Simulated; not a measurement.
Functionals compared on the (110) surface of TaP in its 1x1 cell (cut with top plane P + Ta, bottom plane P + Ta), outermost plane spacing 1.18 Å in the ideal cut, in the program (plane waves, PAW). The structure was relaxed with PBE; the other rows are single points on it, each with its references at the same level. Cutoff 420 eV.

Set-up: 20 atoms, P10Ta10, 10.6 Å thick at the start; mesh 9x7x1; 0.1 eV smearing; dipole correction on; all atoms relaxed; held to the start's symmetry, so lower structures may exist; no spin, no spin-orbit, no U. These notes are the PBE run's.

```tsv
functional	surface energy (J/m²)	work function of the top face (eV)	rough cost of the single point
PBE	2.34	4.02	–
LDA	2.81	4.33	about 2.2 core-minutes (a rough figure)
PBEsol	___	___	very roughly 2.5 core-minutes
RPBE	2.13	3.88	around 3 core-minutes (rough)
```

**Question.** Fill in the missing entries.

**Answer.** 
- PBEsol, surface energy (J/m²): 2.67
- PBEsol, work function of the top face (eV): 4.12

The program is an electronic-structure code.
